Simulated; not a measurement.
Start from ZrSe₂ in the CdI2 type structure (space group P-3m1, No. 164; layered, stacked along the Cartesian z axis).

```
CELL_PARAMETERS angstrom
      3.73508     0.00000     0.00000
     -1.86754     3.23467     0.00000
      0.00000     0.00000     6.03154
ATOMIC_POSITIONS crystal
  Zr 0.00000 0.00000 0.00000
  Se 0.33333 0.66667 0.26507
  Se 0.66667 0.33333 0.73493
```

Cartesian axes are those of the cell as printed.

The values are results of PBE-D3(BJ), without spin-orbit coupling, not measurements.

Strains are applied to the cell and any free atomic positions relax; under biaxial strain the out-of-plane vector relaxes too.

One change was made to it. Results:

```json
[
 {"quantity": "pressure (mean of the normal stresses, compression positive)", "base": "0.0 GPa", "after": "0.4 GPa"},
 {"quantity": "volume per atom", "base": "24.29 Å³", "after": "24.10 Å³"},
 {"quantity": "band gap", "base": "zero", "after": "zero"}
]
```

### Question
Which change produced these results?
(A) biaxial strain −0.50 %, plane normal [001], relaxed out of plane
(B) biaxial strain −1.50 %, plane normal [001], relaxed out of plane
(C) biaxial strain −3.00 %, plane normal [001], relaxed out of plane

### Answer
A, biaxial strain −0.50 %, plane normal [001], relaxed out of plane. For comparison, the pressure in the other runs: biaxial strain −3.00 %, plane normal [001], relaxed out of plane gives 2.7 GPa; biaxial strain −1.50 %, plane normal [001], relaxed out of plane gives 1.3 GPa.

No phonon test of stability was made. All final runs are without spin polarisation. Gaps under 0.05 eV, about the width of the smearing, are given as zero. The zero or small gap of ZrSe2 can change with the level of theory.
